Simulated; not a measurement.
## Mg in the hcp (Mg type) structure (space group P6_3/mmc, No. 194)

```cif
data_Mg2
_chemical_formula_sum 'Mg2'
_space_group_name_H-M_alt 'P 1'
_space_group_IT_number 1
_cell_length_a 3.17453
_cell_length_b 3.17453
_cell_length_c 5.18496
_cell_angle_alpha 90.000
_cell_angle_beta 90.000
_cell_angle_gamma 120.000
loop_
_space_group_symop_operation_xyz
  'x, y, z'
loop_
_atom_site_label
_atom_site_type_symbol
_atom_site_fract_x
_atom_site_fract_y
_atom_site_fract_z
_atom_site_occupancy
Mg1 Mg 0.33333 0.66667 0.75000 1
Mg2 Mg 0.66667 0.33333 0.25000 1
```

Level of theory: r2SCAN, spin-orbit coupling left out, earlier PAW set. k-mesh 17×17×9 (Γ-centred); smearing 0.05 eV (Fermi–Dirac).

```yaml
volume_per_atom: 22.63 Å³
density: 1.78 g/cm³
band_gap: zero
total_energy: -1926.406 eV/atom (σ→0; compares only within this code and set-up)
```

Stability against distortions was not tested.
